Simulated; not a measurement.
Reference: Ta (Im-3m), PBEsol, DFPT electron-phonon coupling, linearised Boltzmann equation (plane waves, PAW, scalar-relativistic); geometry: relaxed with this functional, without spin-orbit coupling.

```yaml
crystal:
  lattice:
    - [-1.64114, 1.64114, 1.64114]
    - [1.64114, -1.64114, 1.64114]
    - [1.64114, 1.64114, -1.64114]
  atoms:
    - { symbol: Ta, position: [0.00000, 0.00000, 0.00000] }
```

- resistivity at 300 K = 12.6 μΩ·cm
- mean free path at 300 K = 3.7 nm
- electron-phonon coupling λ = 0.94
- logarithmic mean phonon energy = 12.6 meV

Problem. Swap Ta for V, keeping the structure type. How do these values move?

Solution. V (Im-3m): volume per atom 17.7 to 13.0 Å³; resistivity at 300 K rises (12.6 μΩ·cm to 24 μΩ·cm); mean free path at 300 K falls (3.7 nm to 1.64 nm); electron-phonon coupling λ rises (0.94 to 1.54); logarithmic mean phonon energy rises (12.6 meV to 16.7 meV).

Problem. Swap Ta for Nb, keeping the structure type. How do these values move?

Solution. Nb (Im-3m): volume per atom 17.7 to 17.5 Å³; resistivity at 300 K rises (12.6 μΩ·cm to 16.7 μΩ·cm); mean free path at 300 K falls (3.7 nm to 2.7 nm); electron-phonon coupling λ rises (0.94 to 1.42); logarithmic mean phonon energy stays about the same (12.6 meV to 11.6 meV).

Problem. Swap Ta for Mo, keeping the structure type. How do these values move?

Solution. Mo (Im-3m): volume per atom 17.7 to 15.3 Å³; resistivity at 300 K falls (12.6 μΩ·cm to 5.4 μΩ·cm); mean free path at 300 K rises (3.7 nm to 12.6 nm); electron-phonon coupling λ falls (0.94 to 0.43); logarithmic mean phonon energy rises (12.6 meV to 23 meV).

Moves up to 8 % count as about the same. Metals; harmonic phonons alone scatter; means over directions. The mean free path is weighted by the current that each state carries. Halving the electron mesh moves these values by up to 5 %; q meshes are mostly untested. Some of the runs warned that the eigensolver left states short of its tolerance. Spin-orbit coupling is left out.

Treated as nonmagnetic (a ferromagnetic start lost its moment, other orders weren't tried): V (Im-3m). The missing spin-orbit coupling matters most for Ta (Im-3m).
